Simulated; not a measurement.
The parent structure is SrTe in the rock salt structure (space group Fm-3m, No. 225; a = 6.607 Å). Axes: x, y, z lie along the cube axes.

Structures relaxed with PBEsol (plane waves to 420 eV, PAW, scalar-relativistic without spin-orbit coupling).

Base:

Simulated powder pattern, Co Kα, λ = 1.79026 Å (kinematic, ideal powder, no thermal factors, no anomalous dispersion; the 8 strongest lines at most, above 2 %, up to 2θ = 90°):

| 2θ (°) | I/Imax (%) | hkl |
|---|---|---|
| 27.14 | 5.3 | (111) |
| 31.44 | 100 | (200) |
| 45.07 | 75 | (220) |
| 53.41 | 2.4 | (311) |
| 55.98 | 27 | (222) |
| 65.63 | 13 | (400) |
| 74.59 | 35 | (420) |
| 83.17 | 27 | (422) |

After one change:

Simulated powder pattern, Co Kα, λ = 1.79026 Å (kinematic, ideal powder, no thermal factors, no anomalous dispersion; the 8 strongest lines at most, above 2 %, up to 2θ = 90°):

```json
[
 {"2θ (°)": "31.87", "I/Imax (%)": "100"},
 {"2θ (°)": "44.70", "I/Imax (%)": "40"},
 {"2θ (°)": "46.66", "I/Imax (%)": "35"},
 {"2θ (°)": "57.61", "I/Imax (%)": "19"},
 {"2θ (°)": "66.60", "I/Imax (%)": "12"},
 {"2θ (°)": "74.28", "I/Imax (%)": "18"},
 {"2θ (°)": "77.17", "I/Imax (%)": "17"},
 {"2θ (°)": "85.21", "I/Imax (%)": "13"}
]
```

**Question.** What was done to the base?
A. biaxial strain −3.23 %, plane normal [111], relaxed out of plane
B. uniaxial strain ε_xx = −0.58 %
C. uniaxial stress, 3 GPa compression along z
D. biaxial strain +1.62 %, plane normal [001], relaxed out of plane

**Answer.** A, biaxial strain −3.23 %, plane normal [111], relaxed out of plane. Its volume per atom is 34.76 Å³ against 36.05 Å³, and its space group is R-3m (No. 166).

Beyond what the load breaks, stability against distortions was not tested.

The program is an electronic-structure code.
